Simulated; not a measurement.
Polymorphs of CdS, r2SCAN with spin-orbit coupling, rigid bands; geometry: cell and atoms relaxed with r2SCAN.
- P6_3mc, primitive cell of 4: a = b = 4.164 Å, c = 6.767 Å, α = β = 90.00°, γ = 120.00°
- F-43m, primitive cell of 2: a = b = c = 4.156 Å, α = β = γ = 60.00°

```json
[
 {"Space group": "P6_3mc", "volume per atom (Å³)": "25.4", "band gap": "1.62 eV", "electron conductivity mass": "0.169 mₑ", "hole conductivity mass": "1.31 mₑ", "Seebeck coefficient, n-type 1e19 cm⁻³": "-100 μV/K"},
 {"Space group": "F-43m", "volume per atom (Å³)": "25.4", "band gap": "___", "electron conductivity mass": "0.165 mₑ", "hole conductivity mass": "0.98 mₑ", "Seebeck coefficient, n-type 1e19 cm⁻³": "___"}
]
```

What belongs in the gaps?


- F-43m, band gap: 1.53 eV
- F-43m, Seebeck coefficient, n-type 1e19 cm⁻³: -98 μV/K

Masses are for dilute carriers at 300 K, harmonic means over directions unless an axis is named. Seebeck coefficients are for the stated density at 300 K, with one relaxation time for all states and whether or not that doping can be reached.

CdS (F-43m) is not the form stable at room temperature and pressure; it is a metastable, high-pressure, high- or low-temperature or hypothetical form.
